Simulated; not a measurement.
TeO2 (P2₁2₁2₁, No. 19), treated with PBE (PAW).

Run with plane-wave cutoff 500 eV, scalar-relativistic PAW data made under PBE.

Computed at the level's own relaxed cell.

### Question
Estimate the volume per atom that the calculation returns.

### Answer

- volume per atom: 17.04 Å³/atom

Note: the volume lies 13 % above that of the published cell.

Spin–orbit coupling is not included.

The computed numbers hold no vibrational or temperature effects.

Cost on a shared machine: very roughly 30 core-minutes.
